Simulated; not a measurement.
Zinc-blende KCl (model structure), treated with PBE (plane waves, PAW).

Run with plane-wave cutoff 500 eV, 8×8×8 k mesh, gaussian smearing 0.02 eV, scalar-relativistic PAW data made under PBE.

Cell (relaxed at this level):

```
KCl
1.0
    0.00000     3.53467     3.53467
    3.53467     0.00000     3.53467
    3.53467     3.53467     0.00000
K Cl
1 1
Direct
  0.00000   0.00000   0.00000
  0.25000   0.25000   0.25000
```

Question: Estimate the band gap that the calculation returns.

Answer: 
band gap: 4.73 eV (on the SCF k mesh)

Note: the relaxation could raise the start's symmetry but not lower it, so the cell can be a saddle point.

Computed values are for the static lattice.

It cost roughly 21 core-seconds of CPU time.

A model structure was made by putting elements into a prototype or built by hand; it is no filed structure, need not be a known phase, and can be a saddle point held by its symmetry.
